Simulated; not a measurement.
A bare PbS wire along [100], square section, 8 atoms a period, stretched and compressed along its axis from its relaxed period of 6.011 Å, atoms relaxed at each length.

Method: PBE (plane waves to 420 eV, PAW). Mesh 1×1×6. No spin polarisation. One-dimensional cell, images about 11 Å apart. An idealised model, cut from the bulk lattice. Symmetry and one short period hold its shape; lower forms weren't sought. Values not marked SOC lack spin–orbit coupling. On relaxing, bonds broke or formed, so the name tells the start alone. Buckling under compression is shut out by symmetry and the short period. Energies are free energies at a Fermi–Dirac width of 0.02 eV, from the unstrained cell.

```
strain (%)  energy (meV a period)  axial force (nN)  PBE gap (eV)
----------  ---------------------  ----------------  ------------
-3.0                          +81             -1.52          1.98
-1.5                          +19             -0.70          2.03
0.0                             0             -0.01          2.07
+1.5                          +16             +0.56          2.10
+3.0                          +60             +1.02          2.12
+6.0                         +214             +1.66          2.13
```

The slope of the force at zero strain is 42 nN.
